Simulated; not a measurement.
**Ir: transverse stress against strain**

Ir (fcc, Fm-3m, 14.508 Å³/atom at rest, cube axes along x, y and z) under a strain ε along a cube axis (axis z), the other axes held. PBE in a plane-wave DFT program (PAW, default set), 420 eV, 29×29×29 Γ-centred mesh, Fermi-Dirac smearing 0.10 eV; ions are relaxed within the symmetry of each cell. Stress is positive for a compressed cell.

Here s stands for strain and y for stress xx.

| strain (%) | stress xx (GPa) |
|---|---|
| -1.50 | 3.65 |
| -1.00 | 2.38 |
| -0.50 | 1.17 |
| 0.00 | 0.00 |
| 0.50 | -1.12 |
| 1.00 | -2.20 |
| 1.50 | -3.23 |
| 3.00 | ? |

The 7 complete rows are fitted with a straight line, y against s. Means: s 0, y 0.093. About the means, the sum of products is -16.045 and the sum of squares of s is 7.0000; the slope is their ratio. Least squares gives y = 0.093 - 2.2921·s. Residuals (row less fit): 0.119, -0.005, -0.069, -0.093, -0.067, -0.001, 0.115; standard error 0.095 (degrees of freedom: 5). The slope gives the elastic constant C12 = 229 ± 4 GPa.

Estimate the missing y (s = 3.00); what did the run itself give?

y = 0.093 - 2.2921 × 3.0 = -6.783 GPa. The calculation gives -6.07 GPa, 0.713 GPa above the prediction (7.3 % of the range of y in the table). The row lies outside the fitted rows, so this is an extrapolation. From the scatter of the fitted rows alone, a prediction at this place has a standard error of 0.148 GPa, so the miss is 4.8 times that.

One order more, fitted to all 13 runs of the series, follows each within 0.02, so the miss is the next term of a smooth law. In a metal these values are sensitive to mesh and smearing; energies are taken to zero smearing, stresses follow the free energy. Rows are the converged runs of the series near zero and its far end; series whose fitted rows scatter by over a few per cent of the range, as at a crossing or softening among them, aren't shown in this form. Most that stay on the fit to the last digits aren't either.
